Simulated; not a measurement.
V_Si+S_C in 3C silicon carbide: one set of geometries, relaxed with PBE, evaluated (PAW, plane waves to 420 eV, 500 eV under r2SCAN) with PBE, r2SCAN.

Set-up: 64-site cell; 2×2×2 shifted k-points; start: the Si site; C 1.90 Å away; charged states image-corrected; not converged in cell size; relaxed from one start, so a lower configuration may exist; flagged in the runs: a strain field that reaches the edge of the cell.

```
quantity                                                                        PBE       r2SCAN
-----------------------------------------------------------------------------  ----  -----------
host gap (eV)                                                                  1.37            ?
ε(+1/0) above the VBM (eV)                                                     0.68  not settled
largest moment on one atom at charge +1 (μB)                                   0.37            ?
neutral formation energy against graphite, S8 molecule in a box, silicon (eV)  5.53            ?
largest moment on one atom at charge 0 (μB)                                    0.28            ?
```

Task: Given the lower rungs, what does r2SCAN give?

Result: 
- host gap (eV), r2SCAN: 1.72
- largest moment on one atom at charge +1 (μB), r2SCAN: 0.41
- neutral formation energy against graphite, S8 molecule in a box, silicon (eV), r2SCAN: 5.56
- largest moment on one atom at charge 0 (μB), r2SCAN: 0.31

The program is a code for electronic structure.
